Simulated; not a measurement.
# How far PBE and r2SCAN part for FeSi, Fe → Mn

Base system: FeSi (space group P2_13, No. 198; a = 4.448 Å; non-magnetic with PBE).

(Cell as relaxed with PBE.)

Levels (PAW, earlier PAW set): PBE (420 eV, without spin-orbit coupling); r2SCAN (500 eV, no SOC).

Each level relaxes its own structure.

```
base                      PBE    r2SCAN
-------------------  --------  --------
volume per atom      11.00 Å³  10.89 Å³
lattice parameter a   4.448 Å   4.433 Å
largest site moment   0.00 μB   1.20 μB
```

The change: full substitution Fe → Mn, then cell and atoms are relaxed.

| quantity | PBE | r2SCAN |
|---|---|---|
| largest site moment | 0.98 μB | (withheld) |
| magnetic state | ferromagnetic | (withheld) |
| lattice parameter a | 4.518 Å | (withheld) |

### Question
Given the PBE results, estimate those of r2SCAN.

### Answer

- largest site moment, r2SCAN: 2.19 μB
- magnetic state, r2SCAN: ferromagnetic
- lattice parameter a, r2SCAN: 4.560 Å

PBE's largest site moment lies 1.21 μB below r2SCAN's; PBE's lattice parameter a lies 0.042 Å below r2SCAN's (0.9 %); the two agree on the magnetic state. Neither level is exact; r2SCAN is the comparison here, not a measurement.

Other magnetic orders, which the real material may have, were not ruled out. No phonon test of stability was made. In the FeSi base, seeded moments vanished with PBE but stayed with r2SCAN; real FeSi has no magnetic order. Spin-polarised in the final run: PBE MnSi, r2SCAN MnSi and r2SCAN base; the other runs are not.
